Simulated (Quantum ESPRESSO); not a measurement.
Output of a Quantum ESPRESSO run (abridged):

```
     G-vector sticks info
     --------------------
     sticks:   dense  smooth     PW     G-vecs:    dense   smooth      PW
     Sum        1405    1117    325                59579    42581    6475

     bravais-lattice index     =            6
     lattice parameter (alat)  =       9.3979  a.u.
     unit-cell volume          =    1248.8159 (a.u.)^3
     number of atoms/cell      =            4
     number of atomic types    =            4
     number of electrons       =        32.00
     number of Kohn-Sham states=           24
     kinetic-energy cutoff     =      40.0000  Ry
     charge density cutoff     =     200.0000  Ry
     scf convergence threshold =      1.0E-09
     mixing beta               =       0.7000
     number of iterations used =            8  plain     mixing
     Exchange-correlation= SLA  PW   PSX  PSC
                           (   1   4  10   8   0   0   0)

     crystal axes: (cart. coord. in units of alat)
               a(1) = (   1.000000   0.000000   0.000000 )
               a(2) = (   0.000000   1.000000   0.000000 )
               a(3) = (   0.000000   0.000000   1.504559 )

     reciprocal axes: (cart. coord. in units 2 pi/alat)
               b(1) = (  1.000000  0.000000  0.000000 )
               b(2) = (  0.000000  1.000000  0.000000 )
               b(3) = (  0.000000  0.000000  0.664647 )

     ./k_pbesol_v1.4.uspp.F.UPF
     Pseudo is Ultrasoft + core correction, Zval =  9.0
     Using radial grid of  841 points,  6 beta functions with:
     Q(r) pseudized with  6 coefficients,  rinner =    1.500   1.500   1.500
                                                       1.500   1.500

     ./cs_pbesol_v1.uspp.F.UPF
     Pseudo is Ultrasoft + core correction, Zval =  9.0
     Using radial grid of  905 points,  6 beta functions with:
     Q(r) pseudized with  6 coefficients,  rinner =    1.500   1.500   1.500
                                                       1.500   1.500

     ./i_pbesol_v1.uspp.F.UPF
     Pseudo is Ultrasoft + core correction, Zval =  7.0
     Using radial grid of  893 points,  6 beta functions with:
     Q(r) pseudized with  8 coefficients,  rinner =    1.500   1.500   1.500
                                                       1.500   1.500

     ./cl_pbesol_v1.4.uspp.F.UPF
     Pseudo is Ultrasoft + core correction, Zval =  7.0
     Using radial grid of  909 points,  6 beta functions with:
     Q(r) pseudized with  8 coefficients,  rinner =    1.300   1.300   1.300
                                                       1.300   1.300

     atomic species   valence    mass     pseudopotential
     K                 9.00    39.09830     K ( 1.00)
     Cs                9.00   132.90550     Cs( 1.00)
     I                 7.00   126.90450     I ( 1.00)
     Cl                7.00    35.45000     Cl( 1.00)

     16 Sym. Ops., with inversion, found

   Cartesian axes

     site n.     atom                  positions (alat units)
         1        K      tau(   1) = (   0.0000000   0.0000000   0.0000000  )
         2        Cs     tau(   2) = (   0.5000000   0.5000000   0.7522795  )
         3        I      tau(   3) = (   0.5000000   0.5000000   0.0000000  )
         4        Cl     tau(   4) = (   0.0000000   0.0000000   0.7522795  )

     number of k points=     6
                       cart. coord. in units 2pi/alat
        k(    1) = (   0.1250000   0.1250000   0.1107744), wk =   0.3333333
        k(    2) = (   0.1250000   0.1250000  -0.3323233), wk =   0.1666667
        k(    3) = (   0.1250000   0.3750000   0.1107744), wk =   0.6666667
        k(    4) = (   0.1250000   0.3750000  -0.3323233), wk =   0.3333333
        k(    5) = (   0.3750000   0.3750000   0.1107744), wk =   0.3333333
        k(    6) = (   0.3750000   0.3750000  -0.3323233), wk =   0.1666667

     Dense  grid:    59579 G-vectors     FFT dimensions: (  45,  45,  64)

     Smooth grid:    42581 G-vectors     FFT dimensions: (  40,  40,  60)

     Initial potential from superposition of free atoms

     starting charge      31.4585, renormalised to      32.0000

     negative rho (up, down):  1.625E-02 0.000E+00

     Self-consistent Calculation

     iteration #  1     ecut=    40.00 Ry     beta= 0.70
     Davidson diagonalization with overlap
     ethr =  1.00E-02,  avg # of iterations =  5.8

     Threshold (ethr) on eigenvalues was too large:
     Diagonalizing with lowered threshold

     Davidson diagonalization with overlap
     ethr =  3.67E-04,  avg # of iterations =  2.3

     negative rho (up, down):  1.621E-02 0.000E+00

     total energy              =    -218.60015791 Ry
     estimated scf accuracy    <       0.10846656 Ry

     iteration #  2     ecut=    40.00 Ry     beta= 0.70
     Davidson diagonalization with overlap
     ethr =  3.39E-04,  avg # of iterations =  6.3

     negative rho (up, down):  1.554E-02 0.000E+00

     total energy              =    -218.63165722 Ry
     estimated scf accuracy    <       0.02919672 Ry

     iteration #  3     ecut=    40.00 Ry     beta= 0.70
     Davidson diagonalization with overlap
     ethr =  9.12E-05,  avg # of iterations =  6.0

     negative rho (up, down):  1.546E-02 0.000E+00

     total energy              =    -218.63828145 Ry
     estimated scf accuracy    <       0.00120553 Ry

   [... 3 blocks of this kind left out ...]

     iteration #  7     ecut=    40.00 Ry     beta= 0.70
     Davidson diagonalization with overlap
     ethr =  1.28E-09,  avg # of iterations =  5.2

     negative rho (up, down):  1.541E-02 0.000E+00

     total energy              =    -218.63902992 Ry
     estimated scf accuracy    <       0.00000002 Ry

     iteration #  8     ecut=    40.00 Ry     beta= 0.70
     Davidson diagonalization with overlap
     ethr =  6.96E-11,  avg # of iterations =  8.2

     negative rho (up, down):  1.541E-02 0.000E+00

     End of self-consistent calculation

          k = 0.1250 0.1250 0.1108 (  5353 PWs)   bands (ev):

   -27.5602 -18.3976 -11.1720 -11.1286 -11.1102 -11.0589  -9.4777  -5.3560
    -5.2036  -5.1376   0.3245   0.4701   0.5383   0.6178   0.7024   0.7179
     5.4874   6.4392   7.2222   7.3919   7.6262   7.8527   8.1976   8.6421

          k = 0.1250 0.1250-0.3323 (  5352 PWs)   bands (ev):

   -27.5602 -18.3974 -11.2213 -11.1290 -11.1101 -11.0064  -9.5011  -5.2368
    -5.2026  -5.1365   0.2045   0.2686   0.5116   0.6216   0.6349   0.6794
     6.1750   6.6372   6.7396   6.9275   8.5325   8.5417   8.6418   8.7137

   [... 4 blocks of this kind left out ...]

     highest occupied, lowest unoccupied level (ev):     0.7346    5.4874

!    total energy              =    -218.63902995 Ry
     estimated scf accuracy    <          8.5E-10 Ry

     The total energy is the sum of the following terms:
     one-electron contribution =     -47.98598488 Ry
     hartree contribution      =      33.62179677 Ry
     xc contribution           =     -96.31278550 Ry
     ewald contribution        =    -107.96205634 Ry

     convergence has been achieved in   8 iterations

     negative rho (up, down):  1.541E-02 0.000E+00

     Forces acting on atoms (cartesian axes, Ry/au):

     atom    1 type  1   force =     0.00000000    0.00000000    0.00000000
   [... zero for the other atoms too ...]

     Total force =     0.000000     Total SCF correction =     0.000000

     negative rho (up, down):  1.541E-02 0.000E+00
          total   stress  (Ry/bohr**3)                   (kbar)     P=       -8.76
  -0.00006169   0.00000000   0.00000000           -9.08        0.00        0.00
   0.00000000  -0.00006169   0.00000000            0.00       -9.08        0.00
   0.00000000   0.00000000  -0.00005534            0.00        0.00       -8.14

   JOB DONE.
```

Task: What input produced this log?

Result: Other spellings and defaults could give the same log, and not every line can be read from it. The input that was run (DFT, PBEsol, plane waves, GBRV 1.5 ultrasoft (PBESOL) pseudopotentials):

```fortran
&CONTROL
   calculation = 'scf'
   prefix = 'run'
   outdir = './out'
   pseudo_dir = './'
   tprnfor = .true.
   tstress = .true.
/
&SYSTEM
   ibrav = 6
   A = 4.9731420000
   C = 7.4823860000
   nat = 4
   ntyp = 4
   ecutwfc = 40
   ecutrho = 200
   occupations = 'fixed'
   nbnd = 24
/
&ELECTRONS
   conv_thr = 1.0d-9
/
ATOMIC_SPECIES
K     39.0983  k_pbesol_v1.4.uspp.F.UPF
Cs   132.9055  cs_pbesol_v1.uspp.F.UPF
I    126.9045  i_pbesol_v1.uspp.F.UPF
Cl    35.4500  cl_pbesol_v1.4.uspp.F.UPF
ATOMIC_POSITIONS {crystal}
K     0.0000000000    0.0000000000    0.0000000000
Cs    0.5000000000    0.5000000000    0.5000000000
I     0.5000000000    0.5000000000    0.0000000000
Cl    0.0000000000    0.0000000000    0.5000000000
K_POINTS {automatic}
4 4 3  1 1 1
```

The starting cell comes from a database of computed structures (which also holds hypothetical and non-ambient phases and stackings), without a prior relaxation at this level. Its lattice was rescaled by a random factor within 2.5 % of one. Spin-orbit coupling is off. Another mesh or the band path of this cell gives a smaller gap, so this value is not converged in the mesh.
